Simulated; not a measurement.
Formation energy of the bound charge states of Si vacancy + 1 H in 4H silicon carbide (start: the Si(k) site; 1 H on the vacancy's neighbours; 96-site cell, 2×2×2 shifted sampling) against the Fermi level, Si-rich (Δμ(Si) = 0.00 eV, Δμ(H) = -0.22 eV, bounded by CH4 molecule; only phases computed here count, gases as isolated molecules at 0 K). Calculation: PBE, PAW (plane waves to 420 eV).

Cell and caveats: 96-site cell; 2×2×2 shifted k-points; host gap 2.23 eV; charged states image-corrected; corrections pass 1 eV, so highly charged states may be off by several tenths; total moments are 1 μB for q = 0 and −2 (for q = 0 the quartet, 3 μB, wasn't tried and may lie lower, which would shift the (0/−1) crossing), while q = −1 was started at 2 μB but ended in a spin-polarised state of zero total moment, so a triplet isn't ruled out as lower, which would shift both crossings; positive charge states aren't included; flagged in the runs: a host whose relaxation on this sampling wasn't shown to rest.

| E_F − E_VBM (eV) | q = 0 | q = −1 | q = −2 |
|---|---|---|---|
| 0.00 | 5.98 | 6.79 | 8.27 |
| 0.28 | 5.98 | 6.51 | 7.71 |
| 0.56 | 5.98 | 6.23 | 7.15 |
| 0.83 | 5.98 | 5.96 | 6.60 |
| 1.11 | 5.98 | 5.68 | 6.04 |
| 1.39 | 5.98 | 5.40 | 5.49 |
| 1.67 | 5.98 | 5.12 | 4.93 |
| 1.95 | 5.98 | 4.84 | 4.37 |
| 2.23 | 5.98 | 4.56 | 3.82 |

Crossings of the lowest lines: (0/−1) at 0.81 eV; (−1/−2) at 1.48 eV.
